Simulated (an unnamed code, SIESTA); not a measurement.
A SIESTA input for a relaxation of cell and atoms of TiFeH₂ (Pmc2_1, 8 atoms in the cell) (DFT, LDA PW92, numerical atomic orbitals DZP, PseudoDojo LDA standard norm-conserving potentials (rewritten from UPF to PSML)):

```
# files in the folder: Ti.psml Fe.psml H.psml (PseudoDojo LDA standard)
SystemName  TiFeH2
SystemLabel TiFeH2

NumberOfAtoms                8
NumberOfSpecies              3
%block ChemicalSpeciesLabel
  1 22 Ti
  2 26 Fe
  3 1 H
%endblock ChemicalSpeciesLabel
LatticeConstant              1.0 Ang
%block LatticeVectors
     2.808110000    0.000000000    0.000000000
     0.000000000    4.737931000    0.000000000
     0.000000000    0.000000000    4.554512000
%endblock LatticeVectors
AtomicCoordinatesFormat      Fractional
%block AtomicCoordinatesAndAtomicSpecies
     0.500000000    0.299820000    0.289940000  1
     0.500000000    0.700180000    0.789940000  1
     0.000000000    0.187030000    0.789680000  2
     0.000000000    0.812970000    0.289680000  2
     0.500000000    0.932460000    0.449520000  3
     0.500000000    0.067540000    0.949520000  3
     0.000000000    0.478560000    0.552850000  3
     0.000000000    0.521440000    0.052850000  3
%endblock AtomicCoordinatesAndAtomicSpecies

XC.functional                LDA
XC.authors                   PW92
PAO.BasisSize                DZP
PAO.EnergyShift              0.005 Ry
MeshCutoff                   300 Ry
%block kgrid.MonkhorstPack
    8   0   0  0.0
    0   5   0  0.0
    0   0   5  0.0
%endblock kgrid.MonkhorstPack
OccupationFunction           MP
OccupationMPOrder            0
ElectronicTemperature        0.1 eV

MaxSCFIterations             150
SCF.Mixer.Method             Pulay
SCF.Mixer.Weight             0.1
SCF.Mixer.History            6
SCF.DM.Tolerance             1.0E-05
Diag.ParallelOverK           true
MD.TypeOfRun                 Broyden
MD.Steps                     40
MD.MaxForceTol               0.02 eV/Ang
MD.VariableCell              true
MD.MaxStressTol              0.05 GPa
WriteForces                  true
```

### Question
Translate this input to the unnamed code.

### Answer
This is the input that was run; spellings and numerical settings could be chosen otherwise.

Unnamed-code input:
```yaml
# TiFeH2
crystal:
  lattice:
    - [2.808110, 0.000000, 0.000000]
    - [0.000000, 4.737931, 0.000000]
    - [0.000000, 0.000000, 4.554512]
  atoms:
    - { symbol: Ti, position: [0.500000, 0.299820, 0.289940] }
    - { symbol: Ti, position: [0.500000, 0.700180, 0.789940] }
    - { symbol: Fe, position: [0.000000, 0.187030, 0.789680] }
    - { symbol: Fe, position: [0.000000, 0.812970, 0.289680] }
    - { symbol: H, position: [0.500000, 0.932460, 0.449520] }
    - { symbol: H, position: [0.500000, 0.067540, 0.949520] }
    - { symbol: H, position: [0.000000, 0.478560, 0.552850] }
    - { symbol: H, position: [0.000000, 0.521440, 0.052850] }
basis:
  ecutwfc: 420.0
kpoints:
  mp_grid:
    grid: [8, 5, 5]
hamiltonian:
  xc: lda
  pseudopotentials:
    paw: { folder: ./paw }
    kind: paw
scf:
  occupations:
    method: gaussian
    width: 0.1
relax:
  cell: {}
output:
  forces: true
  eigenvalues: true
  stress: true
```

Basis settings and potentials, where a program has them, do not carry over. This input uses DFT, LDA (PW92), plane waves, PAW files made with PBE. LDA parametrisations can differ slightly between programs.

The starting cell comes from a database of computed structures (which also holds hypothetical and non-ambient phases and stackings), without a prior relaxation at this level. Its lattice was rescaled by a random factor within 2.5 % of one.
